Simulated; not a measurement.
Take PbTiO$_{3}$ in the cubic perovskite structure (space group Pm-3m, No. 221; a = 3.936 Å) as the base. Axes: x, y, z lie along the cube axes.

Level of theory: r2SCAN/PAW, no SOC, earlier PAW set.

Strains are applied to the cell and any free atomic positions relax.

One change was made to it. Results:

The pressure goes from zero to 6.55 GPa; the hole mass goes from 0.24 mₑ along k, 0.76 mₑ across (at X) to 0.23 mₑ along k, 0.75 mₑ across (at X); the energy rises by 7.5 meV/atom.

**Question.** Name the change that was made.
A. isotropic strain −1.05 %
B. uniaxial strain ε_yy = −0.35 %
C. isotropic strain −0.68 %

**Answer.** A, isotropic strain −1.05 %. For comparison, the energy relative to the base in the other runs: uniaxial strain ε_yy = −0.35 % gives +0.2 meV/atom; isotropic strain −0.68 % gives +3.1 meV/atom.

Spin-orbit coupling, missing from the scalar runs, can matter with Pb. The levels and masses belong to the bands next to the band gap. Masses are band curvatures over ±0.01 Å⁻¹ around the edge. Along k means along the line from Γ to the band edge. Whether these cells are dynamically stable was not tested. All final runs are without spin polarisation. Many cubic perovskites are stable only at high temperature; tilts and polar distortions were not tested. This is not the structure that PbTiO3 has at room temperature and ambient pressure.
